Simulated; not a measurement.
Consider the energy of the reaction as written. Reaction: cell B + cell C → cell A + 48 ZnO (wurtzite). Negative: the products are lower in energy.

Cell A: a slab of ZnO (wurtzite, P6₃mc) cut along (1 0 -1 0), 96 atoms, rectangular cell of 9.84 × 10.59 Å (104.2 Å²), symmetry P1 within 0.02 Å, 9.5 Å thick under 16 Å of vacuum, in-plane vectors held at the crystal's; planes from bottom to top: MgZn11O12 | Zn6O6 × 2 | MgZn5O6 | Mg2Zn4O6 | Mg2Zn10O12, its two faces unlike (dipole correction applied); added, foreign or displaced atoms, within the planes: two times Mg bound to 4 O at 1.97–2.03 Å; Mg bound to 4 O at 1.93–2.05 Å; Mg bound to 3 O at 1.88–1.94 Å; Mg bound to 4 O at 1.97–2.00 Å; Mg bound to 4 O at 1.94–2.04 Å; spin state with PBE: run without spin, k-point mesh 3×2×1.
```xyz
96
Lattice="9.8382 0.0000 0.0000 0.0000 10.5865 0.0000 0.0000 0.0000 25.4668" Properties=species:S:1:pos:R:3 pbc="T T T"
Zn     5.7384     2.6256     8.8111
Zn     7.3836     0.1644     8.3686
O      5.7385     4.6213     8.9692
O      7.3779     1.9942     8.0057
Zn     4.1002     2.6030    11.7440
Zn     5.7396    -0.0077    10.9340
O      4.0946     4.6141    11.8099
O      5.7388     1.9805    10.8176
Zn     2.4591     2.6543    14.5544
Zn     4.0928    -0.0377    13.7423
O      2.4565     4.6536    14.6665
O      4.0930     1.9745    13.6641
Zn     0.8060     2.8361    17.1142
Zn     2.4547    -0.0140    16.6486
O      0.8305     4.6637    17.4346
O      2.4543     1.9889    16.5083
Zn     5.7401     7.9301     8.8191
Zn     7.3702     5.4874     8.3809
O      5.7395     9.9218     8.9773
O      7.3839     7.3134     8.0095
Zn     4.1063     7.8923    11.7367
Zn     5.7405     5.2733    10.9218
O      4.0996     9.9078    11.8154
O      5.7423     7.2639    10.8126
Mg     2.4665     7.9184    14.5423
Zn     4.1076     5.2529    13.7278
O      2.4596     9.9012    14.6464
O      4.1016     7.2660    13.6583
Zn     0.8367     8.1150    17.1326
Mg     2.4608     5.2968    16.6132
O      0.8080     9.9448    17.4280
O      2.4637     7.2749    16.4728
Zn     8.9918     2.6374     8.8488
Zn     0.8201     0.2271     8.3630
O      9.0094     4.6347     8.9558
O      0.8198     2.0662     8.0201
Zn     7.3761     2.6095    11.7398
Zn     9.0205    -0.0221    10.9231
O      7.3800     4.6201    11.8199
O      9.0168     1.9720    10.8249
Zn     5.7299     2.6374    14.5598
Zn     7.3874    -0.0304    13.7384
O      5.7424     4.6216    14.6422
O      7.3822     1.9852    13.6671
Zn     4.1058     2.8191    17.1218
Zn     5.7458    -0.0259    16.6726
O      4.0830     4.6487    17.4380
O      5.7433     1.9732    16.5132
Zn     9.0510     7.9176     8.8018
Mg     0.8195     5.3560     8.2361
O      9.0357     9.9240     8.9603
O      0.8192     7.2271     8.0218
Zn     7.3743     7.8935    11.7474
Zn     9.0120     5.2860    10.9046
O      7.3804     9.9089    11.8195
O      9.0151     7.2755    10.8179
Zn     5.7488     7.9329    14.5313
Mg     7.3649     5.2535    13.7165
O      5.7414     9.9224    14.6506
O      7.3863     7.2470    13.6632
Zn     4.0988     8.1166    17.1128
Zn     5.7256     5.2663    16.6532
O      4.0941     9.9454    17.4626
O      5.7347     7.2673    16.5025
Zn     2.4854     2.6380     8.8511
Zn     4.0942     0.1641     8.3706
O      2.4667     4.6348     8.9575
O      4.0987     1.9938     8.0071
Zn     0.8196     2.6056    11.7437
Zn     2.4570    -0.0247    10.9252
O      0.8185     4.6180    11.8000
O      2.4593     1.9699    10.8255
Zn     9.0263     2.6703    14.5529
Zn     0.8210    -0.0361    13.7421
O      9.0096     4.6532    14.6342
O      0.8210     1.9789    13.6659
Zn     7.3831     2.8335    17.1023
Mg     9.0185    -0.0035    16.5954
O      7.3811     4.6635    17.4496
O      9.0170     1.9752    16.5015
Zn     2.4261     7.9178     8.7999
Zn     4.1055     5.4872     8.3838
O      2.4415     9.9236     8.9604
O      4.0950     7.3133     8.0121
Zn     0.8192     7.8873    11.7452
Zn     2.4597     5.2909    10.9091
O      0.8179     9.9074    11.8208
O      2.4614     7.2777    10.8164
Mg     9.0132     7.9197    14.5458
Zn     0.8172     5.2698    13.7160
O      9.0190     9.9088    14.6655
O      0.8205     7.2818    13.6689
Zn     7.3693     8.1060    17.1275
Zn     9.0265     5.2933    16.6577
O      7.3971     9.9366    17.4327
O      9.0242     7.2970    16.4806
```

Cell B: a supercell of 96 sites of ZnO (wurtzite, P6₃mc) with two times Mg on a Zn site (4 O at 1.98–2.00 Å); Mg on a Zn site (4 O at 1.99 Å); Mg on a Zn site (4 O at 1.98–1.99 Å) and more; the closest two of these centres are 3.3 Å apart, the farthest 6.2 Å; spin state with PBE: run without spin, k-point mesh 2×3×2.
```yaml
crystal:
  lattice:
    - [13.11755, 0.00000, 0.00000]
    - [-4.91908, 8.52010, 0.00000]
    - [0.00000, 0.00000, 10.58649]
  atoms:
    - { symbol: Zn, position: [0.16696, 0.11149, 0.24984] }
    - { symbol: Zn, position: [0.08336, 0.22227, 0.99985] }
    - { symbol: O, position: [0.16667, 0.11083, 0.43955] }
    - { symbol: O, position: [0.08340, 0.22236, 0.18951] }
    - { symbol: Zn, position: [0.16696, 0.11109, 0.74998] }
    - { symbol: Zn, position: [0.08376, 0.22257, 0.49991] }
    - { symbol: O, position: [0.16713, 0.11136, 0.93969] }
    - { symbol: O, position: [0.08360, 0.22229, 0.68955] }
    - { symbol: Zn, position: [0.16682, 0.44460, 0.24999] }
    - { symbol: Zn, position: [0.08270, 0.55539, 0.99964] }
    - { symbol: O, position: [0.16695, 0.44495, 0.43970] }
    - { symbol: O, position: [0.08328, 0.55552, 0.18950] }
    - { symbol: Zn, position: [0.16676, 0.44453, 0.74990] }
    - { symbol: Zn, position: [0.08261, 0.55551, 0.49955] }
    - { symbol: O, position: [0.16676, 0.44471, 0.93957] }
    - { symbol: O, position: [0.08363, 0.55598, 0.68942] }
    - { symbol: Zn, position: [0.16655, 0.77760, 0.25097] }
    - { symbol: Zn, position: [0.08323, 0.88858, 0.99961] }
    - { symbol: O, position: [0.16717, 0.77806, 0.44033] }
    - { symbol: O, position: [0.08365, 0.88915, 0.18945] }
    - { symbol: Zn, position: [0.16681, 0.77808, 0.75094] }
    - { symbol: Zn, position: [0.08268, 0.88794, 0.49966] }
    - { symbol: O, position: [0.16712, 0.77797, 0.94032] }
    - { symbol: O, position: [0.08327, 0.88875, 0.68949] }
    - { symbol: Zn, position: [0.41638, 0.11026, 0.25184] }
    - { symbol: Zn, position: [0.33435, 0.22277, 0.99992] }
    - { symbol: O, position: [0.41706, 0.10976, 0.44149] }
    - { symbol: O, position: [0.33384, 0.22243, 0.18985] }
    - { symbol: Zn, position: [0.41804, 0.11240, 0.75123] }
    - { symbol: Zn, position: [0.33365, 0.22156, 0.49927] }
    - { symbol: O, position: [0.41653, 0.10947, 0.94094] }
    - { symbol: O, position: [0.33369, 0.22210, 0.68953] }
    - { symbol: Zn, position: [0.41704, 0.44536, 0.24953] }
    - { symbol: Zn, position: [0.33375, 0.55693, 0.99944] }
    - { symbol: O, position: [0.41705, 0.44441, 0.43957] }
    - { symbol: O, position: [0.33355, 0.55625, 0.18963] }
    - { symbol: Zn, position: [0.41664, 0.44434, 0.74985] }
    - { symbol: Zn, position: [0.33413, 0.55597, 0.49988] }
    - { symbol: O, position: [0.41685, 0.44493, 0.93958] }
    - { symbol: O, position: [0.33355, 0.55588, 0.68978] }
    - { symbol: Zn, position: [0.41721, 0.77832, 0.25181] }
    - { symbol: Mg, position: [0.33243, 0.88802, 0.00039] }
    - { symbol: O, position: [0.41625, 0.77886, 0.44116] }
    - { symbol: O, position: [0.33324, 0.88864, 0.18931] }
    - { symbol: Zn, position: [0.41647, 0.77744, 0.75201] }
    - { symbol: Mg, position: [0.33247, 0.88856, 0.50075] }
    - { symbol: O, position: [0.41739, 0.77994, 0.94167] }
    - { symbol: O, position: [0.33363, 0.88930, 0.68961] }
    - { symbol: Zn, position: [0.66601, 0.10958, 0.25255] }
    - { symbol: Zn, position: [0.58343, 0.22051, 0.00195] }
    - { symbol: O, position: [0.66553, 0.11154, 0.44258] }
    - { symbol: O, position: [0.58393, 0.22332, 0.19224] }
    - { symbol: Mg, position: [0.66705, 0.11261, 0.75051] }
    - { symbol: Mg, position: [0.58303, 0.22432, 0.50013] }
    - { symbol: O, position: [0.66553, 0.10882, 0.93876] }
    - { symbol: O, position: [0.58407, 0.22184, 0.68848] }
    - { symbol: Mg, position: [0.66719, 0.44592, 0.24907] }
    - { symbol: Zn, position: [0.58368, 0.55630, 0.00018] }
    - { symbol: O, position: [0.66608, 0.44347, 0.43738] }
    - { symbol: O, position: [0.58388, 0.55578, 0.18991] }
    - { symbol: Zn, position: [0.66576, 0.44277, 0.75129] }
    - { symbol: Zn, position: [0.58436, 0.55548, 0.49983] }
    - { symbol: O, position: [0.66650, 0.44344, 0.94137] }
    - { symbol: O, position: [0.58354, 0.55507, 0.68968] }
    - { symbol: Zn, position: [0.66591, 0.77815, 0.25028] }
    - { symbol: Mg, position: [0.58356, 0.88837, 0.00021] }
    - { symbol: O, position: [0.66656, 0.77804, 0.44004] }
    - { symbol: O, position: [0.58319, 0.88916, 0.18863] }
    - { symbol: Zn, position: [0.66651, 0.77702, 0.75031] }
    - { symbol: Zn, position: [0.58298, 0.88789, 0.50190] }
    - { symbol: O, position: [0.66641, 0.77824, 0.94010] }
    - { symbol: O, position: [0.58387, 0.89045, 0.69219] }
    - { symbol: Zn, position: [0.91665, 0.11117, 0.24977] }
    - { symbol: Zn, position: [0.83176, 0.22138, 0.00025] }
    - { symbol: O, position: [0.91696, 0.11140, 0.43948] }
    - { symbol: O, position: [0.83260, 0.22180, 0.19010] }
    - { symbol: Zn, position: [0.91702, 0.11195, 0.74986] }
    - { symbol: Zn, position: [0.83340, 0.22170, 0.50037] }
    - { symbol: O, position: [0.91642, 0.11116, 0.93976] }
    - { symbol: O, position: [0.83256, 0.22176, 0.69016] }
    - { symbol: Zn, position: [0.91667, 0.44485, 0.24970] }
    - { symbol: Zn, position: [0.83416, 0.55592, 0.00031] }
    - { symbol: O, position: [0.91596, 0.44414, 0.43959] }
    - { symbol: O, position: [0.83284, 0.55541, 0.18976] }
    - { symbol: Zn, position: [0.91706, 0.44427, 0.74931] }
    - { symbol: Zn, position: [0.83190, 0.55517, 0.49984] }
    - { symbol: O, position: [0.91626, 0.44364, 0.93928] }
    - { symbol: O, position: [0.83269, 0.55486, 0.68970] }
    - { symbol: Zn, position: [0.91705, 0.77782, 0.24943] }
    - { symbol: Zn, position: [0.83321, 0.88832, 0.99963] }
    - { symbol: O, position: [0.91622, 0.77753, 0.43933] }
    - { symbol: O, position: [0.83305, 0.88871, 0.18959] }
    - { symbol: Zn, position: [0.91644, 0.77741, 0.74965] }
    - { symbol: Zn, position: [0.83347, 0.88929, 0.50005] }
    - { symbol: O, position: [0.91673, 0.77770, 0.93930] }
    - { symbol: O, position: [0.83334, 0.88909, 0.68965] }
```

Cell C: a slab of ZnO (wurtzite, P6₃mc) cut along (1 0 -1 0), 96 atoms, rectangular cell of 9.84 × 10.59 Å (104.2 Å²), symmetry Pmc2₁ within 0.02 Å, 9.4 Å thick under 16 Å of vacuum, in-plane vectors held at the crystal's; planes from bottom to top: Zn6O6 × 8; all atoms within 0.5 Å of the crystal's sites, so no reconstruction; spin state with PBE: run without spin, k-point mesh 3×2×1.
```xyz
96
Lattice="9.8382 0.0000 0.0000 0.0000 10.5865 0.0000 0.0000 0.0000 25.4668" Properties=species:S:1:pos:R:3 pbc="T T T"
Zn     5.7389     2.6280     8.8253
Zn     7.3786     0.1791     8.3554
O      5.7389     4.6279     8.9610
O      7.3786     2.0097     8.0087
Zn     4.0992     2.6072    11.7407
Zn     5.7389    -0.0107    10.9158
O      4.0992     4.6176    11.8085
O      5.7389     1.9800    10.8164
Zn     2.4595     2.6359    14.5510
Zn     4.0992    -0.0394    13.7260
O      2.4595     4.6266    14.6504
O      4.0992     1.9710    13.6583
Zn     0.8198     2.8257    17.1114
Zn     2.4595    -0.0186    16.6415
O      0.8198     4.6563    17.4581
O      2.4595     1.9813    16.5057
Zn     5.7389     7.9213     8.8253
Zn     7.3786     5.4723     8.3554
O      5.7389     9.9212     8.9610
O      7.3786     7.3029     8.0087
Zn     4.0992     7.9005    11.7407
Zn     5.7389     5.2825    10.9158
O      4.0992     9.9109    11.8085
O      5.7389     7.2732    10.8164
Zn     2.4595     7.9291    14.5510
Zn     4.0992     5.2538    13.7260
O      2.4595     9.9198    14.6504
O      4.0992     7.2643    13.6583
Zn     0.8198     8.1190    17.1114
Zn     2.4595     5.2746    16.6415
O      0.8198     9.9495    17.4581
O      2.4595     7.2745    16.5057
Zn     9.0183     2.6280     8.8253
Zn     0.8198     0.1791     8.3554
O      9.0183     4.6279     8.9610
O      0.8198     2.0097     8.0087
Zn     7.3786     2.6072    11.7407
Zn     9.0183    -0.0107    10.9158
O      7.3786     4.6176    11.8085
O      9.0183     1.9800    10.8164
Zn     5.7389     2.6359    14.5510
Zn     7.3786    -0.0394    13.7260
O      5.7389     4.6266    14.6504
O      7.3786     1.9710    13.6583
Zn     4.0992     2.8257    17.1114
Zn     5.7389    -0.0186    16.6415
O      4.0992     4.6563    17.4581
O      5.7389     1.9813    16.5057
Zn     9.0183     7.9213     8.8253
Zn     0.8198     5.4723     8.3554
O      9.0183     9.9212     8.9610
O      0.8198     7.3029     8.0087
Zn     7.3786     7.9005    11.7407
Zn     9.0183     5.2825    10.9158
O      7.3786     9.9109    11.8085
O      9.0183     7.2732    10.8164
Zn     5.7389     7.9291    14.5510
Zn     7.3786     5.2538    13.7260
O      5.7389     9.9198    14.6504
O      7.3786     7.2643    13.6583
Zn     4.0992     8.1190    17.1114
Zn     5.7389     5.2746    16.6415
O      4.0992     9.9495    17.4581
O      5.7389     7.2745    16.5057
Zn     2.4595     2.6280     8.8253
Zn     4.0992     0.1791     8.3554
O      2.4595     4.6279     8.9610
O      4.0992     2.0097     8.0087
Zn     0.8198     2.6072    11.7407
Zn     2.4595    -0.0107    10.9158
O      0.8198     4.6176    11.8085
O      2.4595     1.9800    10.8164
Zn     9.0183     2.6359    14.5510
Zn     0.8198    -0.0394    13.7260
O      9.0183     4.6266    14.6504
O      0.8198     1.9710    13.6583
Zn     7.3786     2.8257    17.1114
Zn     9.0183    -0.0186    16.6415
O      7.3786     4.6563    17.4581
O      9.0183     1.9813    16.5057
Zn     2.4595     7.9213     8.8253
Zn     4.0992     5.4723     8.3554
O      2.4595     9.9212     8.9610
O      4.0992     7.3029     8.0087
Zn     0.8198     7.9005    11.7407
Zn     2.4595     5.2825    10.9158
O      0.8198     9.9109    11.8085
O      2.4595     7.2732    10.8164
Zn     9.0183     7.9291    14.5510
Zn     0.8198     5.2538    13.7260
O      9.0183     9.9198    14.6504
O      0.8198     7.2643    13.6583
Zn     7.3786     8.1190    17.1114
Zn     9.0183     5.2746    16.6415
O      7.3786     9.9495    17.4581
O      9.0183     7.2745    16.5057
```

Reference: ZnO (wurtzite, P6₃mc), 96 atoms in the cell, the relaxed perfect crystal repeated, atoms not moved again, k-point mesh 2×3×2 on the run's own vectors.

All numbers come from an electronic-structure code, plane waves with PAW, the program's default PAW set, cutoff 420 eV, 500 eV for r2SCAN. The structures are at rest with PBE, within the held lattices; other levels are single points on them. Neutral cells; Fermi-Dirac smearing of at most 0.05 eV in the solids, energies taken to zero width. The lattices are those relaxed with PBE, so at other levels the solids can be strained, which adds to the spread. Larger cells are relaxed from a start prepared with the learned potential CHGNet, on a coarser mesh till forces fall under 0.03 eV/Å, which some starts already meet. A dispersion term (D3(BJ), or D4 for r2SCAN) was computed beside these levels and is taken off wherever the name lacks it. The PAW files were made for PBE and serve at the other functionals too. Space groups of crystals are read within 0.01 Å. Nuclei at rest; no vibrational terms. The structures are the rest points that the relaxations reached, not proven lowest. Values are for these cell sizes. The cells' k-point meshes differ in density, so the last digit is unsettled.

Predict the value from PBE.

0.47 eV, for cell B + cell C → cell A + 48 ZnO (wurtzite).

List the value at the remaining levels and say how far they part.


```json
[
 {"Functional": "r2SCAN", "value (eV)": "0.39", "less PBE": "-0.08"}
]
```

The two levels part by 0.08 eV. Both give a positive energy, so both put the products higher.
